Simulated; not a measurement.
System: interstitial Li in Nb2O5 (C2/c) (charge state +1). All values below come from PBE, PAW (plane waves to 420 eV).

Settings: 112 host sites, the relaxed PBE lattice, the Γ point alone, smearing 0.01 eV, spin-restricted, no image-charge correction. Static, classical nuclei. The charge state is imposed; whether it is stable for some Fermi level was not computed. Sites that were not tried may lie lower.

Barriers: single points on a 2×2×2 k-point mesh shifted by half a step at the bands' geometries.

The step: a direct jump of one Li atom; the atom moves 2.95 Å along (0.06, -0.46, 0.34) of the unit cell; the moving atom starts with neighbours O at 1.96, 2 O at 1.97, O at 2.08, O at 2.35, O at 2.50 Å and ends with O at 1.96, 2 O at 1.97, O at 2.08, O at 2.35, O at 2.50 Å.

### Question
Give the migration barrier of this step at the level PBE, PAW.

### Answer
1.14 eV, the same both ways. At the saddle the moving atom has neighbours 2 O at 1.75, 2 O at 2.11 Å. The saddle point's order was not checked, and it lies on a symmetry element of the cell, where a band can be held.
